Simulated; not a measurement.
Start from CdS in the zinc blende structure (space group F-43m, No. 216; a = 5.9267 Å). Axes: x, y, z lie along the cube axes.

Level of theory: PBE (PAW, without spin-orbit coupling).

Base values:

| Property | Value |
|---|---|
| Band gap | 1.04 eV |
| Pressure | 0.00 GPa |

Perturbation: biaxial strain −2.50 %, plane normal [001], relaxed out of plane (Cartesian); in-plane vectors clamped, the third vector and the atoms free.

What does the calculation give for the energy relative to the base, band gap and pressure after the change?

The energy rises by 5.1 meV/atom; the band gap drops by 0.03 eV (1.04 eV → 1.01 eV); the pressure (mean of the normal stresses, compression positive) goes from zero to 0.85 GPa.

Stability against distortions was not tested.
